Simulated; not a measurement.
**TiAl (0 0 1) on tetragonal HfO2 (0 0 1), one O vacancy in the substrate at each interface (film strained to the substrate, started from cuts of the bulks and a machine-learned relaxation; slabs Hf30O58 and Al24Ti16, which can lie off the formulas)**

A periodic stack without vacuum, TiAl (0 0 1) on tetragonal HfO2 (0 0 1), one O vacancy in the substrate at each interface (film strained to the substrate, started from cuts of the bulks and a machine-learned relaxation; slabs Hf30O58 and Al24Ti16, which can lie off the formulas): substrate slab Hf30O58, film Al24Ti16, surface cells [[-2, 1], [-1, -2]] and [[-2, 2], [-2, -2]], film strained by +0.9 and +0.9 %, outermost planes O/O and Al/Al as cut, which need not be the usual terminations and can put a slab off its formula.

The start was prepared with a machine-learned potential, and the result is one local minimum, with the in-plane cell held and forces under 0.04 eV/Å; the film can end far from its bulk form.

Level of theory: PBE (plane waves to 420 eV, PAW). Scalar-relativistic, without spin–orbit coupling; the runs are not spin-polarised; PBE gaps are too small against experiment. Its k-point mesh 3×3×1, Fermi–Dirac width 0.05 eV.

The interface area is 65.0 Å² and the period comes out as 26.40 Å. The heights between the nearest atoms of the two slabs at the two interfaces is 1.65 and 1.65 Å, the Al–Hf contacts across the interfaces within 1.22 times the sum of covalent radii is 28, mean 3.27 Å and the Al–O contacts across the interfaces within 1.22 times the sum of covalent radii comes out as 8, mean 1.86 Å. The hole barrier (PBE) is 3.84 eV. The electron barrier (PBE) is 0.83 eV.

```
CELL_PARAMETERS angstrom
      8.05959     0.00000     0.01503
      0.00000     8.05961     0.00164
     -1.56092    -0.80035    26.39909
ATOMIC_POSITIONS crystal
  Hf 0.50760 0.49849 0.06938
  Hf 0.69608 0.10592 0.06693
  Hf 0.09181 0.33787 0.06799
  Hf 0.28317 0.97026 0.06152
  Hf 0.91128 0.72660 0.07607
  Hf 0.61739 0.82071 0.16455
  Hf 0.81546 0.42217 0.16440
  Hf 0.23253 0.63119 0.16534
  Hf 0.42104 0.22209 0.16845
  Hf 0.02443 0.03870 0.16731
  O  0.68363 0.33633 0.03389
  O  0.99023 0.54076 0.03094
  O  0.07340 0.09824 0.03436
  O  0.77951 0.88680 0.03185
  O  0.42879 0.70799 0.12409
  O  0.60258 0.32244 0.12700
  O  0.01409 0.53445 0.13076
  O  0.21289 0.14252 0.12650
  O  0.81935 0.92480 0.12988
  O  0.74612 0.63927 0.20540
  O  0.95046 0.24941 0.20622
  O  0.34941 0.43872 0.20373
  O  0.54438 0.03274 0.20474
  O  0.15414 0.84801 0.20214
  O  0.71403 0.61560 0.10573
  O  0.90006 0.23017 0.10859
  O  0.29700 0.43753 0.10353
  O  0.50478 0.01598 0.10510
  O  0.12623 0.83028 0.10387
  Hf 0.54765 0.53806 0.26546
  Hf 0.74617 0.13839 0.26749
  Hf 0.14346 0.34426 0.26639
  Hf 0.34373 0.93825 0.26501
  Hf 0.94314 0.74028 0.26588
  Hf 0.66277 0.84580 0.36637
  Hf 0.86622 0.44634 0.36661
  Hf 0.26628 0.64938 0.36595
  Hf 0.46200 0.25116 0.36445
  Hf 0.06575 0.04604 0.36445
  O  0.44792 0.73809 0.22596
  O  0.65043 0.33802 0.22689
  O  0.06260 0.55248 0.22979
  O  0.24969 0.14447 0.22746
  O  0.86038 0.94893 0.22888
  O  0.45674 0.74781 0.32607
  O  0.66002 0.34661 0.32704
  O  0.05970 0.54531 0.32826
  O  0.25586 0.14847 0.32626
  O  0.85414 0.94859 0.32759
  O  0.78136 0.65490 0.40668
  O  0.98309 0.25337 0.40514
  O  0.39396 0.46537 0.40236
  O  0.58527 0.06100 0.40308
  O  0.19549 0.86481 0.40221
  O  0.75389 0.64489 0.30588
  O  0.95311 0.24652 0.30568
  O  0.35670 0.44290 0.30381
  O  0.55039 0.04623 0.30401
  O  0.15025 0.84755 0.30366
  Hf 0.58516 0.55860 0.46607
  Hf 0.77998 0.15157 0.46255
  Hf 0.17369 0.34987 0.46667
  Hf 0.37907 0.96348 0.46467
  Hf 0.97005 0.74870 0.46821
  Hf 0.68639 0.89707 0.56451
  Hf 0.90159 0.43960 0.56457
  Hf 0.29562 0.66706 0.55584
  Hf 0.49356 0.27967 0.56416
  Hf 0.09573 0.05517 0.56449
  O  0.49436 0.76627 0.42786
  O  0.69278 0.36109 0.42773
  O  0.08760 0.55941 0.42776
  O  0.29131 0.16767 0.42562
  O  0.88814 0.95278 0.42675
  O  0.49396 0.76861 0.52580
  O  0.68179 0.37248 0.52686
  O  0.08405 0.55834 0.52616
  O  0.28636 0.16379 0.52367
  O  0.89272 0.95595 0.52599
  O  0.09732 0.29371 0.59724
  O  0.40548 0.49403 0.59992
  O  0.50254 0.04695 0.59674
  O  0.19549 0.84586 0.59968
  O  0.78712 0.65991 0.51050
  O  0.97902 0.25536 0.50494
  O  0.38262 0.46622 0.50121
  O  0.59102 0.06915 0.50387
  O  0.18731 0.85749 0.50107
  Al 0.93358 0.56481 0.66757
  Al 0.44257 0.54515 0.66859
  Al 0.70921 0.31248 0.66273
  Al 0.91531 0.03999 0.66258
  Al 0.16907 0.30178 0.66514
  Al 0.45659 0.05162 0.66491
  Al 0.69240 0.78844 0.66726
  Al 0.18385 0.80822 0.66835
  Ti 0.94830 0.30859 0.74189
  Ti 0.45615 0.30506 0.73661
  Ti 0.70587 0.05952 0.74166
  Ti 0.95081 0.81012 0.74351
  Ti 0.19589 0.06173 0.73630
  Ti 0.45192 0.81133 0.73880
  Ti 0.70368 0.55839 0.74349
  Ti 0.20106 0.55672 0.73892
  Al 0.96589 0.56499 0.81659
  Al 0.46547 0.56468 0.81439
  Al 0.71593 0.31518 0.81669
  Al 0.96638 0.06759 0.81660
  Al 0.21588 0.31470 0.81438
  Al 0.46558 0.06721 0.81438
  Al 0.71593 0.81794 0.81646
  Al 0.21587 0.81804 0.81450
  Ti 0.98609 0.32078 0.89406
  Ti 0.47596 0.32312 0.88929
  Ti 0.72603 0.07687 0.89461
  Ti 0.97963 0.82592 0.89187
  Ti 0.23376 0.07401 0.88965
  Ti 0.47833 0.82386 0.88756
  Ti 0.72877 0.57236 0.89223
  Ti 0.23126 0.57274 0.88761
  Al 0.99736 0.57377 0.96195
  Al 0.48780 0.59347 0.96429
  Al 0.72480 0.33258 0.96573
  Al 0.01048 0.08242 0.96552
  Al 0.26717 0.33988 0.96832
  Al 0.47631 0.07001 0.96802
  Al 0.73929 0.83632 0.96322
  Al 0.24635 0.81863 0.96299
```
